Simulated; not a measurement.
# Defect calculation: Fe on the Ga site in beta Ga2O3

The numbers are results of PBE, PAW (plane waves to 420 eV), not measurements. The supercell holds 120 host sites (1×3×2 repeats of a cell of 20 atoms), with a 2×2×2 shifted k-point sampling for the final energies. Site at the start: the tetrahedral Ga(1) site; the octahedral Ga(2) site, which Fe prefers, isn't treated here. Energies of charged states are corrected for periodic images (point charge plus alignment at distant sites). Dielectric constants: PBE linear response of the host. Host gap at this level: 2.01 eV. Finite-size and sampling errors can reach tenths of an eV here. Levels are measured in PBE's own, too narrow, gap. Spin–orbit coupling is left out, and no Hubbard U is applied to the open shells. Each state is the lowest found from its start.

Formation energies E_f are given with the Fermi level at the valence-band maximum. Chemical conditions: O-rich (Δμ(Ga) = -4.56 eV, Δμ(Fe) = -2.97 eV, bounded by Fe2O3 (R-3c); only phases computed here count, gases as isolated molecules at 0 K). This Fe2O3 relaxed to a collapsed cell, much smaller than that of high-spin antiferromagnetic hematite, so it is in a wrong spin state that lies higher in energy. That makes Δμ(Fe) too high and all E_f below too low by one shared amount; the transition level and the gaps between spin states aren't affected. Reference phases: Fe: bcc Fe, ferromagnetic, Ga: alpha gallium.

Charges with a result: +1, 0, −1. Others weren't obtained, and one of them could lie lower, also by skipping a charge.

| charge | moment (μB) | point group | largest move off a lattice site (Å) | image correction with alignment (eV) | E_f, O-rich (eV) | above the lowest spin state (eV) |
|---|---|---|---|---|---|---|
| +1 | 4.0 | Cs | 0.13 | 0.15 | -0.38 | 0.00 |
| +1 | not spin-polarised | Cs | 0.13 | 0.14 | 0.32 | 0.70 |
| 0 | 5.0 | Cs | 0.03 | 0.00 | 0.20 | 0.00 |
| 0 | 5.0 | Cs | 0.03 | 0.00 | 0.20 | 0.00 |
| −1† | fractional | – | 0.09 | 0.10 | – | 0.00 |
| −1† | not spin-polarised | – | 0.20 | 0.10 | – | 2.05 |

† Not settled in this cell, so no level is given: charge −1: fractional moment, a level filled in part, carriers not clearly localised, level within 0.1 eV of a band edge or past it.

Point groups are those of the whole cell at tolerances of 0.03 and 0.1 Å ("near" where only the looser one holds); none is given for unsettled states.

Starting moments that weren't kept: charge 0 began with 1 μB and ended with 5.0.

Transition levels above the valence-band maximum: ε(+1/0) = 0.58 eV. With a charge missing or unsettled, these needn't be thermodynamic levels.

Flagged in the runs: a host whose relaxation on this sampling wasn't shown to rest, a strain field that reaches the edge of the cell.
